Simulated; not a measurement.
The starting structures come from a database of crystals and need not be the phases stable at ambient conditions.

 Where the default PAW files enter, the runs use the earlier of the program's two default sets.

Crystal: HgF (I4/mmm, not sure to be the ambient phase, 4 atoms a cell, 19.2 Å³ an atom, -2 GPa at this level); both levels run on this one cell.

Complex bands along the normal of (001) by the program (plane waves, PAW, no spin-orbit coupling). r2SCAN gives a gap of 2.00 eV and a slowest mid-gap decay of 0.182 1/Å.

Problem. What does PBE give on the same cell, and what does that do to the current through 2 nm?

Solution. Gap 1.75 eV, κ = 0.169 1/Å. The mid-gap transmission through 2 nm changes by exp(2 × 20 × (0.182 − 0.169)) = a factor of 1.7 against r2SCAN.

The program is a quantum-chemistry and plane-wave code.
